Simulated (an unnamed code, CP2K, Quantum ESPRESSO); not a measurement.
SnO2 (Pnnm, 6 atoms in the cell) computed with different codes at matched settings

Relaxation of cell and atoms.

```yaml
crystal:
  lattice:
    - [4.79135, 0.00000, 0.00000]
    - [0.00000, 4.86999, 0.00000]
    - [0.00000, 0.00000, 3.24317]
  atoms:
    - { symbol: Sn, position: [0.50000, 0.50000, 0.50000] }
    - { symbol: Sn, position: [0.00000, 0.00000, 0.00000] }
    - { symbol: O, position: [0.29185, 0.32104, 0.00000] }
    - { symbol: O, position: [0.70815, 0.67896, 0.00000] }
    - { symbol: O, position: [0.79185, 0.17896, 0.50000] }
    - { symbol: O, position: [0.20815, 0.82104, 0.50000] }
```

Shared settings, as the unnamed code writes them: kpoints.mp_grid.grid = 5 5 7; scf.occupations.method = fixed. Potentials and cutoffs stand in the table.

| code | model | final volume (Å³/atom) | gap on the mesh (eV) | cutoff |
|---|---|---|---|---|
| Quantum ESPRESSO | PBEsol, GBRV 1.5 ultrasoft (PBESOL) pseudopotentials | 12.19 | 0.913 | 40 Ry |
| CP2K | PBEsol, GPW, DZVP-MOLOPT-SR-GTH basis, GTH-PBE potentials (GTH_POTENTIALS) | 12.69 | 0.376 | grid 450 Ry |
| unnamed code | PBEsol, default PAW files made with PBE | 12.18 | 0.918 | default |

Gaps are read on the mesh.

The spread over the programs that give each value: final volume within 0.51 Å³/atom; gap on the mesh within 0.542 eV.

CP2K uses small atom-centred bases, whose incompleteness enters pressures, forces and empty levels differently from a plane-wave cutoff. Its Sn potential also has only 4 valence electrons, with the 4d shell in the core, while the other two codes treat 4d as valence. The final structures differ too: Quantum ESPRESSO and the unnamed code end almost at tetragonal rutile (a ≈ b), while CP2K's cell stays orthorhombic (a = 4.80 Å, b = 4.85 Å). The spread therefore can't be put down to the basis alone. The programs treat the finite-basis stress differently while the cell relaxes: the unnamed code adds an estimate of it.

The starting cell comes from a database of computed structures (which also holds hypothetical and non-ambient phases and stackings), without a prior relaxation at this level. Its lattice was rescaled by a random factor within 2.5 % of one.

Left out of this page: SIESTA (failed or unconverged).

Keys are those of the unnamed code.
